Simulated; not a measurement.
Start of a relaxation of (Si,Ge,C) alloy cell CGe4Si3 (diamond start), prepared with a machine-learned potential:

```yaml
crystal:
  lattice:
    - [-5.58423, 5.24634, 5.32385]
    - [5.41301, -5.47731, 5.38547]
    - [5.53357, 5.42406, -5.55874]
  atoms:
    - { symbol: Ge, position: [0.97829, 0.23072, 0.74412] }
    - { symbol: Si, position: [0.97761, 0.49401, 0.47517] }
    - { symbol: Ge, position: [0.00579, 0.73806, 0.26543] }
    - { symbol: C, position: [0.33502, 0.04904, 0.77097] }
    - { symbol: Ge, position: [0.00227, 0.01619, 0.98993] }
    - { symbol: Si, position: [0.24703, 0.24187, 0.50564] }
    - { symbol: Ge, position: [0.21946, 0.48411, 0.24434] }
    - { symbol: Ge, position: [0.49750, 0.75370, 0.75440] }
    - { symbol: Ge, position: [0.26322, 0.76011, 0.99286] }
    - { symbol: Si, position: [0.50167, 0.00437, 0.50690] }
    - { symbol: C, position: [0.50859, 0.26699, 0.30884] }
    - { symbol: Si, position: [0.74833, 0.49404, 0.75161] }
    - { symbol: Ge, position: [0.50083, 0.43298, 0.98799] }
    - { symbol: Si, position: [0.75477, 0.74312, 0.50915] }
    - { symbol: Ge, position: [0.73756, 0.00091, 0.23818] }
    - { symbol: C, position: [0.69305, 0.24110, 0.96233] }
    - { symbol: Ge, position: [0.26383, 0.49030, 0.00453] }
    - { symbol: Ge, position: [0.24782, 0.79605, 0.74088] }
    - { symbol: Si, position: [0.26896, 0.01178, 0.53817] }
    - { symbol: C, position: [0.50714, 0.21137, 0.91805] }
    - { symbol: Ge, position: [0.28502, 0.25612, 0.27215] }
    - { symbol: Si, position: [0.50276, 0.49846, 0.76186] }
    - { symbol: Si, position: [0.50205, 0.75197, 0.50130] }
    - { symbol: Ge, position: [0.74749, 0.05335, 0.00137] }
    - { symbol: Ge, position: [0.50190, 0.04718, 0.27083] }
    - { symbol: Si, position: [0.73794, 0.25252, 0.77788] }
    - { symbol: Si, position: [0.72956, 0.48004, 0.49403] }
    - { symbol: Ge, position: [0.00686, 0.76226, 0.01239] }
    - { symbol: Ge, position: [0.73513, 0.73476, 0.24781] }
    - { symbol: Ge, position: [0.06503, 0.00200, 0.75131] }
    - { symbol: Si, position: [0.00182, 0.26026, 0.50586] }
    - { symbol: Si, position: [0.92571, 0.44029, 0.19371] }
```

These are PBE (plane waves to 420 eV, PAW) values and carry that method's errors. Scalar-relativistic, without spin–orbit coupling. Its k-point mesh 3×3×3, Fermi–Dirac width 0.01 eV.

Held fixed: nothing of the cell; free forces relaxed under 0.03 eV/Å.

What does it relax into, and how much energy is released?

The energy falls by 0.658 eV, and the end has space group P1.

```yaml
crystal:
  lattice:
    - [-5.49843, 5.21841, 5.37136]
    - [5.31446, -5.36465, 5.33513]
    - [5.63766, 5.50433, -5.51754]
  atoms:
    - { symbol: Ge, position: [0.98965, 0.24349, 0.74840] }
    - { symbol: Si, position: [0.97650, 0.49576, 0.47674] }
    - { symbol: Ge, position: [0.00634, 0.74478, 0.26611] }
    - { symbol: C, position: [0.32461, 0.04579, 0.77444] }
    - { symbol: Ge, position: [0.01565, 0.01719, 0.00034] }
    - { symbol: Si, position: [0.24708, 0.24207, 0.50926] }
    - { symbol: Ge, position: [0.22769, 0.48975, 0.24357] }
    - { symbol: Ge, position: [0.49907, 0.74784, 0.74495] }
    - { symbol: Ge, position: [0.25878, 0.76970, 0.99866] }
    - { symbol: Si, position: [0.50165, 0.00617, 0.50931] }
    - { symbol: C, position: [0.50638, 0.26890, 0.30499] }
    - { symbol: Si, position: [0.74819, 0.48769, 0.74811] }
    - { symbol: Ge, position: [0.50150, 0.44344, 0.98715] }
    - { symbol: Si, position: [0.75923, 0.74619, 0.50696] }
    - { symbol: Ge, position: [0.74649, 0.01481, 0.24707] }
    - { symbol: C, position: [0.68950, 0.23488, 0.96481] }
    - { symbol: Ge, position: [0.26155, 0.49987, 0.00282] }
    - { symbol: Ge, position: [0.24974, 0.78398, 0.73920] }
    - { symbol: Si, position: [0.26545, 0.00578, 0.54065] }
    - { symbol: C, position: [0.50364, 0.20663, 0.91163] }
    - { symbol: Ge, position: [0.28489, 0.25645, 0.27439] }
    - { symbol: Si, position: [0.50303, 0.49223, 0.75504] }
    - { symbol: Si, position: [0.50267, 0.75265, 0.50007] }
    - { symbol: Ge, position: [0.74624, 0.03587, 0.99368] }
    - { symbol: Ge, position: [0.50270, 0.04861, 0.26955] }
    - { symbol: Si, position: [0.73828, 0.24323, 0.77801] }
    - { symbol: Si, position: [0.71882, 0.47014, 0.48293] }
    - { symbol: Ge, position: [0.99373, 0.74971, 0.00768] }
    - { symbol: Ge, position: [0.73900, 0.73944, 0.24794] }
    - { symbol: Ge, position: [0.06080, 0.00969, 0.75801] }
    - { symbol: Si, position: [0.00553, 0.26490, 0.51072] }
    - { symbol: Si, position: [0.92559, 0.44236, 0.19679] }
```
